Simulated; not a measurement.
# A computed series for CaF2: response to strain

The parent structure is CaF$_{2}$ (space group Pnma, No. 62; a = 5.904 Å, b = 3.564 Å, c = 6.952 Å; a cell from a computed database, its experimental status unchecked). Axes: x, y, z lie along a, b, c of the conventional cell.

Strains are applied to the cell and any free atomic positions relax.

All numbers come from PBEsol (PAW, no spin-orbit coupling).

Notes on the quantities. pressure: mean of the normal stresses, compression positive.

| variant | volume per atom | band gap | largest internal atomic displacement | pressure |
|---|---|---|---|---|
| base | 12.19 Å³ | 7.71 eV | – | 0.00 GPa |
| isotropic strain −1.26 % | 11.74 Å³ | 7.98 eV | 0.033 Å | 3.36 GPa |
| uniaxial strain ε_xx = +2.78 % | 12.53 Å³ | 7.46 eV | 0.015 Å | -2.14 GPa |
| uniaxial strain ε_zz = −2.23 % | 11.92 Å³ | 7.83 eV | 0.025 Å | 2.06 GPa |
| tensor shear ε_yz = −0.76 % | 12.19 Å³ | 7.70 eV | 0.025 Å | 0.01 GPa |

Whether these cells are dynamically stable was not tested.
